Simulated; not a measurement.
Consider TiC in the rock salt structure (space group Fm-3m, No. 225; a = 4.293 Å; relaxed with 0.1 eV smearing). Axes: x, y, z lie along the cube axes.

The values are results of PBEsol, no spin-orbit coupling, not measurements.

One change was made to it. Results:

The energy grows by 30 meV/atom; the pressure goes from zero to 12.0 GPa; the volume per atom drops by 0.39 Å³, from 9.89 Å³ to 9.50 Å³.

Under biaxial strain the cell is relaxed along the plane normal; under uniaxial strain the other cell strains are held at zero.

Task: Which change produced these results?
A. biaxial strain −2.80 %, plane normal [110]
B. uniaxial strain ε_xx = −0.92 %
C. biaxial strain −1.78 %, plane normal [111]

Result: A, biaxial strain −2.80 %, plane normal [110]. For comparison, the energy relative to the base in the other runs: uniaxial strain ε_xx = −0.92 % gives +1.5 meV/atom; biaxial strain −1.78 %, plane normal [111] gives +11 meV/atom.

No symmetry-breaking start was tried, so stability is untested. Run without spin polarisation: TiC.
